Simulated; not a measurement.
A geometry from early in the relaxation of H2O on the 1x1 (100) surface of monoclinic HfO2 (cut with top plane 2 O), one in a 1x1 cell, started at the site 'hollow O-O-O'.

Host crystal: monoclinic HfO2, with a band gap (PBE, scalar-relativistic without spin-orbit coupling).

```yaml
crystal:
  lattice:
    - [5.21201, 0.00000, 0.00000]
    - [0.00000, 5.35246, 0.00000]
    - [0.00000, 0.00000, 28.50000]
  atoms:
    - { symbol: O, position: [0.18629, 0.86339, 0.33630] }
    - { symbol: O, position: [0.31371, 0.36339, 0.33630] }
    - { symbol: Hf, position: [0.07292, 0.16028, 0.37287] }
    - { symbol: Hf, position: [0.42708, 0.66028, 0.37287] }
    - { symbol: O, position: [0.73895, 0.90072, 0.39944] }
    - { symbol: O, position: [0.76105, 0.40072, 0.39944] }
    - { symbol: O, position: [0.24321, 0.43921, 0.42373] }
    - { symbol: O, position: [0.25679, 0.93921, 0.42373] }
    - { symbol: Hf, position: [0.55357, 0.17504, 0.45058] }
    - { symbol: Hf, position: [0.94644, 0.67504, 0.45058] }
    - { symbol: O, position: [0.66702, 0.50181, 0.48738] }
    - { symbol: O, position: [0.83298, 0.00181, 0.48738] }
    - { symbol: O, position: [0.16702, 0.67450, 0.51262] }
    - { symbol: O, position: [0.33298, 0.17450, 0.51262] }
    - { symbol: Hf, position: [0.05356, 0.00128, 0.54942] }
    - { symbol: Hf, position: [0.44643, 0.50128, 0.54942] }
    - { symbol: O, position: [0.74321, 0.73711, 0.57627] }
    - { symbol: O, position: [0.75679, 0.23711, 0.57627] }
    - { symbol: O, position: [0.23895, 0.27560, 0.60056] }
    - { symbol: O, position: [0.26105, 0.77559, 0.60056] }
    - { symbol: Hf, position: [0.57292, 0.01603, 0.62713] }
    - { symbol: Hf, position: [0.92708, 0.51603, 0.62713] }
    - { symbol: O, position: [0.68629, 0.31293, 0.66370] }
    - { symbol: O, position: [0.81371, 0.81293, 0.66370] }
    - { symbol: O, position: [0.18629, 0.16836, 0.70020] }
    - { symbol: H, position: [0.30141, 0.31222, 0.70546] }
    - { symbol: H, position: [0.30141, 0.02450, 0.70546] }
```

Model: 27-atom slab, 9.3 Å thick at the start under the adsorbate (thin: gaps and levels are the slab's own), 4x4x1 mesh, Fermi-Dirac 0.01 eV, dipole correction, one frame; no symmetry held; no spin, no spin-orbit, no U, no dispersion correction.

Task: Which of the free atoms feel forces over three tenths of the largest in PBE, and what are they? Held atoms (counted from 1): 1, 2, 3, 4, 5, 6, 7, 8, 9, 10, 11, 12.

Result: 

| atom | Fx (eV/Å) | Fy | Fz |
|---|---|---|---|
| O25 | 0.94 | 0.03 | 0.04 |
| H27 | -0.58 | 0.50 | 0.46 |
| H26 | 0.10 | -0.60 | 0.08 |
| Hf21 | -0.32 | 0.28 | -0.40 |
| O19 | 0.04 | 0.17 | -0.50 |
| Hf22 | 0.20 | -0.43 | -0.20 |
| O24 | -0.18 | -0.11 | 0.25 |
| O23 | -0.21 | 0.21 | 0.11 |
